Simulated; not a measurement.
Start from NaNbO₃ in the cubic perovskite structure (space group Pm-3m, No. 221; a = 3.948 Å; a model cell).

The values are results of r2SCAN (plane waves to 500 eV, PAW, without spin-orbit coupling), not measurements.

One change was made to it. Results:

```csv
quantity,base,after
density,4.42 g/cm³,3.22 g/cm³
shortest interatomic distance,1.974 Å,1.848 Å
band gap,2.09 eV,zero
```

**Question.** Which change produced these results?
(A) O → N
(B) O → Se
(C) Nb → Al

**Answer.** C, Nb → Al. For comparison, the density in the other runs: O → Se gives 4.49 g/cm³; O → N gives 3.86 g/cm³.

Stability against distortions was not tested. As relaxed here, NaNbSe3 and NaNbN3 are hypothetical phases, not in the database extracts checked. For NaAlO3 in this form, whether it has been made was not checked. All final runs are without spin polarisation. An odd electron count without spin: NaNbN3. Many cubic perovskites are stable only at high temperature; tilts and polar distortions were not tested. NaNbSe3 has a high density of states at the Fermi level and may be magnetic at this level.

The program is a code for electronic structure.
